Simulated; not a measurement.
**How far to go with the k-point mesh at a smearing width of 0.02 eV: TiB2 (P6mm, 3 atoms in the cell)**

```
CELL_PARAMETERS angstrom
      1.50743    -2.61094     0.00000
      1.50743     2.61094     0.00000
      0.00000     0.00000     3.21385
ATOMIC_POSITIONS crystal
  Ti 0.00000 0.00000 0.01556
  B  0.33333 0.66667 0.50000
  B  0.66667 0.33333 0.50000
```

Method of the run: PBE (plane waves, PAW).

Base settings: basis.ecutwfc = 30.9 Ry; kpoints.mp_grid.grid = 13 13 10; hamiltonian.xc = pbe; hamiltonian.pseudopotentials = {kind: paw} (the program's default PAW files); scf.occupations.method = fermi_dirac; scf.occupations.width = 0.0073 Ry.

In this ladder: scf.occupations.width = 0.0015 Ry.

Only quantities that move along the ladder and can be compared are tabulated.

The count of work is k-points × plane waves × bands × iterations; it is no time. 

The starting cell has typed, rounded lattice constants, without a prior relaxation at this level. Its lattice was rescaled by up to half a per cent. One atom was moved a little off its site on purpose. Spin polarisation is off. In the base run, with a pressure of about 4 GPa the cell is away from its equilibrium volume at this level. The program's pressure includes its estimate of the finite-basis (Pulay) stress.

```csv
kpoints.mp_grid.grid,free energy less the last step's (meV/atom),pressure (GPa),largest difference of a force vector from the last step's (eV/Å),count of work / last
5 5 4,7.70,4.45,0.056,0.013
6 6 5,13.08,4.51,0.060,0.018
8 8 6,-1.31,4.24,0.008,0.034
9 9 8,1.36,4.30,0.007,0.051
11 11 9,-0.11,4.26,0.004,0.068
14 14 11,-0.12,4.26,0.002,0.12
17 17 14,-0.39,4.25,0.002,0.22
20 20 16,-0.13,4.25,0.001,0.33
24 24 20,0.01,4.26,0.002,0.57
30 30 24,0.00,4.26,0.000,1.0
```

Coarsest kpoints.mp_grid.grid that holds the pressure within 0.05 GPa of the last step, with all finer ones: 8 8 6, at 0.034 of the last step's count of work; the step before is off by 0.25 GPa.

Coarsest kpoints.mp_grid.grid that holds the forces within 0.005 eV/Å of the last step, with all finer ones: 11 11 9, at 0.068 of the last step's count of work; the step before is off by 0.007 eV/Å.

Coarsest kpoints.mp_grid.grid that holds the free energy within 1 meV/atom of the last step, with all finer ones: 11 11 9, at 0.068 of the last step's count of work; the step before is off by 1.4 meV/atom.

Keys are those of the program.
